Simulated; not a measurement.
Cell and atoms of amorphous Ge10Te40:

```
CELL_PARAMETERS angstrom
     10.58022    -0.47776    -0.79651
     -0.47776    12.29798     0.59517
     -0.79651     0.59517    11.69582
ATOMIC_POSITIONS crystal
  Ge 0.68264 0.59602 0.95472
  Ge 0.76246 0.08297 0.02760
  Ge 0.16707 0.79256 0.01312
  Ge 0.94417 0.86209 0.30309
  Ge 0.37253 0.96758 0.43107
  Ge 0.08744 0.26521 0.45420
  Ge 0.07091 0.28871 0.10972
  Ge 0.11263 0.45348 0.80277
  Ge 0.45006 0.75519 0.28891
  Ge 0.43965 0.21027 0.88493
  Te 0.27012 0.34388 0.97901
  Te 0.78199 0.39521 0.06495
  Te 0.36202 0.50219 0.48434
  Te 0.34912 0.01571 0.02541
  Te 0.94408 0.48477 0.31179
  Te 0.50057 0.12744 0.59075
  Te 0.72561 0.80534 0.79950
  Te 0.17979 0.80222 0.28722
  Te 0.85245 0.59706 0.78976
  Te 0.72096 0.23106 0.36480
  Te 0.90754 0.02667 0.66798
  Te 0.86564 0.25400 0.58724
  Te 0.59036 0.01287 0.82287
  Te 0.21421 0.70039 0.52696
  Te 0.57676 0.24037 0.10521
  Te 0.65835 0.63358 0.29673
  Te 0.46170 0.53874 0.11275
  Te 0.10703 0.80681 0.77103
  Te 0.94586 0.94231 0.98027
  Te 0.64710 0.50148 0.62574
  Te 0.10706 0.03063 0.50183
  Te 0.11092 0.14824 0.81783
  Te 0.50398 0.47625 0.81155
  Te 0.90494 0.08836 0.27359
  Te 0.50830 0.37882 0.35188
  Te 0.29053 0.63323 0.78173
  Te 0.19907 0.52001 0.24933
  Te 0.32074 0.19546 0.35791
  Te 0.13557 0.06453 0.14556
  Te 0.95682 0.51730 0.54340
  Te 0.70740 0.93735 0.47772
  Te 0.78926 0.78507 0.12442
  Te 0.03968 0.57848 0.01916
  Te 0.86152 0.74994 0.49211
  Te 0.53927 0.97205 0.25698
  Te 0.30186 0.97645 0.69588
  Te 0.23719 0.31255 0.65963
  Te 0.48233 0.78250 0.54691
  Te 0.42668 0.76153 0.03290
  Te 0.89741 0.26278 0.90944
```

These are PBE-D3(BJ), scalar-relativistic without spin-orbit coupling, PAW (unnamed code default set, large-core Te) (plane waves to 420 eV) values and carry that method's errors. Neutral PBE cell, which sets geometry, pressure and energy: sampling: a 2×2×2 Γ-centred mesh; Fermi-Dirac width 0.05 eV; no spin polarisation.

Preparation: random packing, a CHGNet melt and quench, and a DFT relaxation. The hot cell started wider than the set density and was brought back towards it in steps. It is the lowest in DFT energy of 4 quenches. It is a model cell: composition and starting density were chosen by hand, and all elements were melted together. The geometry includes D3(BJ) dispersion. Its density started from a set value of 5.66 and ended at 6.42 g/cm³. Cooling (nominally 21 K/ps over its main leg) ran many orders faster than in experiment, which tends to leave more defects and strain. One small periodic cell is one sample of the glass; other quenches scatter about these values. Volume and shape were free in the relaxation.

Give the pressure, the energy against reference phases and the spacing of the highest filled and lowest empty levels.


- Pressure on a 2×2×2 Γ-centred mesh = 0.49 GPa
- Largest force and stress component on that mesh (the relaxation ran on one k-point at (1/4, 1/4, 1/4)) = 0.32 eV/Å and 0.9 GPa
- Energy relative to trigonal Te + rhombohedral GeTe (lowest mix at this level among the phases computed, not always the ambient ones) = 0.139 eV/atom
- Gap on a 2×2×2 Γ-centred mesh (PBE) = within the smearing (under twice its width)

The levels at the Fermi energy are partly filled. A closed spacing in one fast-quenched cell at PBE doesn't show the material to be a metal.

Cut-offs for bonds: Ge-Ge 2.85 Å, Ge-Te 3.12 Å, Te-Te 3.28 Å.
